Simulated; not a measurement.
CdTe under load (space group F-43m), r2SCAN with spin-orbit coupling, rigid bands. Condition of this run: hydrostatic pressure -2 GPa (the target of the relaxation). Band gap 0.73 eV, N_c = 5.72e17 cm⁻³ and N_v = 2.26e19 cm⁻³ at 300 K, conductivity masses of 0.0847 mₑ (electrons) and 0.630 mₑ (holes). Take k_BT = 0.02585 eV.

Task: What thermal injection velocity √(2k_BT/πm) limits a ballistic channel?

Result: 1.85e7 cm/s for electrons and 6.78e6 cm/s for holes, a ratio of √(m_h/m_e) = 2.73, for dilute carriers.

Task: Find the intrinsic carrier density and the intrinsic Fermi level.

Result: n_i = √(N_c N_v) exp(−E_g/2k_BT) = 3.60e18 × exp(−14.12) = 2.7e12 cm⁻³. The level lies (k_BT/2) ln(N_v/N_c) = 48 meV from mid-gap (positive towards the conduction band). Each 0.1 eV added to the gap lowers n_i by a factor of 6.9.

Rigid bands with the computed gap; masses take one relaxation time for all states.
